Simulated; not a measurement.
A computed series for PbSe: response to strain

The reference is PbSe in the rock salt structure (space group Fm-3m, No. 225; a = 6.1016 Å).

Strains are applied to the cell and any free atomic positions relax.

Level of theory: plane-wave PAW DFT at the PBEsol level (unnamed code 420 eV), no spin-orbit coupling.

Notes on the quantities. energy relative to the base: free energy F.

| variant | volume per atom | band gap | pressure | energy relative to the base |
|---|---|---|---|---|
| base | 28.39 Å³ | 0.17 eV | 0.0 GPa | 0 meV/atom |
| isotropic strain −1.50 % | 27.14 Å³ | zero | 2.7 GPa | +10 meV/atom |
| isotropic strain −1.00 % | 27.55 Å³ | 0.06 eV | 1.72 GPa | +4.4 meV/atom |
| isotropic strain −0.50 % | 27.97 Å³ | ___ | ___ | ___ |
| isotropic strain +0.50 % | 28.82 Å³ | 0.22 eV | -0.77 GPa | +1.0 meV/atom |
| isotropic strain +1.00 % | 29.26 Å³ | 0.27 eV | -1.49 GPa | +4.1 meV/atom |
| isotropic strain +1.50 % | 29.69 Å³ | 0.31 eV | -2.16 GPa | +9.1 meV/atom |
| isotropic strain +2.00 % | 30.13 Å³ | 0.36 eV | -2.79 GPa | +16 meV/atom |
| isotropic strain +2.50 % | 30.58 Å³ | 0.40 eV | -3.36 GPa | +25 meV/atom |
| isotropic strain +3.00 % | 31.03 Å³ | 0.44 eV | -3.90 GPa | +35 meV/atom |

Q: Complete the table.

A: 
- isotropic strain −0.50 %, band gap: 0.11 eV
- isotropic strain −0.50 %, pressure: 0.83 GPa
- isotropic strain −0.50 %, energy relative to the base: +1.1 meV/atom

With Pb present, leaving out spin-orbit coupling can change the band edges. Stability against distortions was not tested. All final runs are without spin polarisation. A zero or small gap of PbSe can be the functional's error rather than a property of the material.
